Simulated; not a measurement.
Consider the following.

```
BeTe
1.0
   -0.02628     2.77795     2.82171
    2.77795    -0.02628     2.82171
    2.75167     2.75167     0.00000
Be Te
1 1
Direct
  0.00123   0.00123   0.99877
  0.74877   0.74877   0.75123
```

These are PBEsol with spin-orbit coupling, rigid bands (plane waves, PAW) values and carry that method's errors. Condition of this run: uniaxial stress along [110] of 2 GPa (compression positive) (the target of the relaxation). How the cell was made: cell and atoms relaxed with PBEsol, then loaded as said.

### Question
Predict the electron conductivity mass (n e² τ/σ) at 300 K, by direction if it differs.

### Answer
0.44 (x), 0.44 (y), 0.27 (z) mₑ.

### Question
Predict the hole conductivity mass (n e² τ/σ) at 300 K, by direction if it differs.

### Answer
0.30 (x), 0.30 (y), 0.39 (z) mₑ, from the diagonal of σ at light doping. For holes x and y are not principal axes: the stress gives a large positive σxy, so holes are much lighter along the stress axis [110] than across it in the xy plane, where they are heaviest.

### Question
And the band gap?

### Answer
1.41 eV at this level; semilocal functionals usually fall short of the measured gap.

Rigid bands, one relaxation time for all states, no polarons.
